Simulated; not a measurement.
```xyz
13
Lattice="18.5000 0.0000 0.0000 0.0000 18.5000 0.0000 0.0000 0.0000 2.5645" Properties=species:S:1:pos:R:3 pbc="T T T"
Cu     5.1679     9.2500     0.0000
Cu     7.1192     7.1192     0.0000
Cu     7.1737     9.2500     1.2822
Cu     7.1192    11.3808     0.0000
Cu     9.2500     5.1679     0.0000
Cu     9.2500     7.1737     1.2822
Cu     9.2500     9.2500     0.0000
Cu     9.2500    11.3263     1.2822
Cu     9.2500    13.3321     0.0000
Cu    11.3808     7.1192     0.0000
Cu    11.3263     9.2500     1.2822
Cu    11.3808    11.3808     0.0000
Cu    13.3321     9.2500     0.0000
```

All values below come from PBE (plane waves to 420 eV, PAW). Mesh 1×1×18. No spin polarisation. One-dimensional cell, images about 11 Å apart. A model structure. It keeps the symmetry and period of its start, so it need not be a minimum against all distortions. Buckling under compression is shut out by symmetry and the short period.

Q: Say what this body is, and give its properties.

A: Bare Cu wire along [100], 13 atoms a period. An idealised model, cut from the bulk lattice.
```
Item                                                                                                                Result
--------------------------------------------------------------------  ----------------------------------------------------
largest distance between nuclei across the axis                                                                     8.16 Å
energy over the bulk Cu                                                                                      +646 meV/atom
PBE gap                                                                                               none (under 0.01 eV)
crossings of the Fermi level between Γ and the zone edge (49 points)  9, each for both spins (ideal conductance 9 × 2e²/h)
work function (PBE)                                                                                                4.24 eV
axial stiffness dF/dε                                                                                                77 nN
```
